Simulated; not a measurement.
Migration barriers of interstitials in metallic hosts: PBE bands (plane waves to 420 eV, PAW, climbing-image NEB) beside r2SCAN single points (500 eV) at the PBE geometries. Forward barriers of single hops from the lowest site run, static nuclei, no finite-size correction. The rows are a random draw from the bands that converged and passed our checks of state and shape. Saddle orders were checked for a part of the study's bands only and are not shown. Spin-orbit coupling is left out. For C in bcc Ta, start and end are octahedral sites that are equivalent in the bulk crystal: they differ in energy here only because the cell (3×3×2 repeats) is shorter along c, so this row's barrier carries a large finite-size error. For F in fcc Cu, the end lies 0.17 eV over the start on the band's own mesh, against 0.09 eV on the densest, so the mesh error can exceed the difference between the functionals.

```
Defect                                           Route  Hop (Å), direction in the unit cell  End over start, densest mesh run (eV)                Cell and PBE mesh  r2SCAN k-points  PBE (eV)
-----------------------------------  -----------------  -----------------------------------  -------------------------------------  -------------------------------  ---------------  --------
interstitial F in fcc Cu, charge 0    F moves farthest     1.57 along (-0.25, -0.25, -0.25)                                   0.09          32 sites, 2×2×2 shifted        same mesh      0.27
interstitial N in bcc Mo, charge 0    N moves farthest       1.58 along (0.00, 0.00, -0.50)                                   0.00          36 sites, 2×2×3 shifted        same mesh      0.55
interstitial P in bcc Mo, charge 0    P moves farthest       2.21 along (0.49, -0.49, 0.00)                                   0.00          36 sites, 2×2×3 shifted        same mesh      0.79
interstitial Cl in fcc Al, charge 0  Cl moves farthest       2.00 along (0.00, 0.00, -0.50)                                   0.00          32 sites, 3×3×3 shifted        same mesh      0.37
interstitial C in bcc Ta, charge 0    C moves farthest        1.65 along (0.00, 0.50, 0.00)                                   0.36          36 sites, 2×2×3 shifted        same mesh      1.56
interstitial S in bcc Ta, charge 0    S moves farthest       1.65 along (0.00, 0.00, -0.50)                                   0.00          36 sites, 2×2×3 shifted        same mesh      1.36
interstitial P in bcc W, charge 0     P moves farthest       2.24 along (-0.50, 0.50, 0.00)                                   0.00          36 sites, 2×2×3 shifted        same mesh      0.97
interstitial S in hcp Ru, charge 0    S moves farthest       2.14 along (0.00, 0.00, -0.50)                                   0.00  36 sites, 2×2×2 shifted along c        same mesh      1.69
```

Problem. What does r2SCAN give for each row, and how does it differ from PBE over these rows?

Solution. In the order of the rows: 0.24, 0.61, 0.91, 0.46, 1.59, 1.44, 1.06, 1.70 eV. Against PBE it lies higher in 6 of 8 rows and lower in 1 (differences over 0.03 eV). The mean difference is +0.06 eV (median +0.07) and the mean size 0.06 eV; the largest, +0.12 eV, is in row 3.
